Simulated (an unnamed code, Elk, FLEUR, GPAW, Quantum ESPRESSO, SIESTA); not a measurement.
Co (P-1, 2 atoms in the cell) computed with different codes at matched settings

Self-consistent single point, at a second geometry (atoms moved at random). First geometry:

```xyz
2
Lattice="1.2550 -2.1737 0.0000 1.2550 2.1737 0.0000 0.0000 0.0000 4.0700" Properties=species:S:1:pos:R:3 pbc="T T T"
Co     1.2550     0.7246     1.0175
Co     1.2550    -0.7246     3.0525
```
Moments meant for the start (each program seeds them in its own way; μB, in the order of the atoms Co Co): 2.0 2.0.

Second geometry:
```
CELL_PARAMETERS angstrom
      1.25500    -2.17372     0.00000
      1.25500     2.17372     0.00000
      0.00000     0.00000     4.07000
ATOMIC_POSITIONS crystal
  Co 0.33340 0.63992 0.24320
  Co 0.66660 0.36008 0.75680
```
Moments meant for the start (each program seeds them in its own way; μB, in the order of the atoms Co Co): 2.0 2.0.

Shared settings, as the unnamed code writes them: kpoints.mp_grid.grid = 13 13 7; scf.occupations.method = fermi_dirac; scf.occupations.width = 0.136 eV. Potentials and cutoffs stand in the table.

```json
[
 {"code": "SIESTA", "model": "GGA PBE, numerical atomic orbitals DZP, PseudoDojo PBE standard norm-conserving potentials (rewritten from UPF to PSML)", "ΔF from the first geometry (meV/atom)": "11.6", "pressure (GPa)": "-11.81", "largest force (eV/Å)": "0.390", "size of the net moment (μB/atom)": "1.63", "cutoff": "grid 400 Ry"},
 {"code": "Quantum ESPRESSO", "model": "PBE, PSlibrary PAW (PBE) pseudopotentials", "ΔF from the first geometry (meV/atom)": "15.1", "pressure (GPa)": "-4.53", "largest force (eV/Å)": "0.487", "size of the net moment (μB/atom)": "1.62", "cutoff": "50 Ry"},
 {"code": "FLEUR", "model": "PBE, all-electron FLAPW (FLEUR), scalar-relativistic valence", "ΔF from the first geometry (meV/atom)": "16.1", "pressure (GPa)": "–", "largest force (eV/Å)": "0.496", "size of the net moment (μB/atom)": "1.61", "cutoff": "Kmax 3.6 1/bohr"},
 {"code": "Elk", "model": "PBE, all-electron FP-LAPW, Elk's shipped species files, default APW+lo basis", "ΔF from the first geometry (meV/atom)": "19.2", "pressure (GPa)": "–", "largest force (eV/Å)": "–", "size of the net moment (μB/atom)": "0.00", "cutoff": "default"},
 {"code": "GPAW", "model": "PBE, GPAW PAW datasets PBE (gpaw-data 1.0.1)", "ΔF from the first geometry (meV/atom)": "15.4", "pressure (GPa)": "-2.49", "largest force (eV/Å)": "0.498", "size of the net moment (μB/atom)": "1.62", "cutoff": "800 eV"},
 {"code": "unnamed code", "model": "PBE, default PAW files", "ΔF from the first geometry (meV/atom)": "14.8", "pressure (GPa)": "-3.56", "largest force (eV/Å)": "0.475", "size of the net moment (μB/atom)": "1.62", "cutoff": "default"}
]
```

A dash marks a value that a program does not give, or that is left out as unsure.

The net moments differ, which can mean other magnetic states; other values may part for that reason too.

On the unnamed code's run: the magnetic order is the one reached from the typed start; others were not searched systematically.

The spread over the programs that give each value: ΔF from the first geometry within 7.6 meV/atom; pressure within 9.32 GPa; largest force within 0.108 eV/Å; size of the net moment within 1.63 μB/atom.

SIESTA uses small atom-centred bases, whose incompleteness enters pressures, forces and empty levels differently from a plane-wave cutoff. FLEUR and Elk treat all electrons, but the usual bases taken here (sphere radii, linearisation, local orbitals, empty states) were not tested for convergence, so the values are no reference for the others. The unnamed code's pressure is given at a fixed set of plane waves, as the other plane-wave codes print theirs; with its correction for the finite basis it is -3.38 GPa. In the pressure, SIESTA (by 8.25) and GPAW (by 1.07) lie more than 1 GPa from the median of the plane-wave programs. In the force vectors, SIESTA (by 0.097) lies more than 0.08 eV/Å from the median of the plane-wave programs.

The starting cell has typed, rounded lattice constants, without a prior relaxation at this level. For this run, on top of that: atoms moved at random.

Keys are those of the unnamed code.
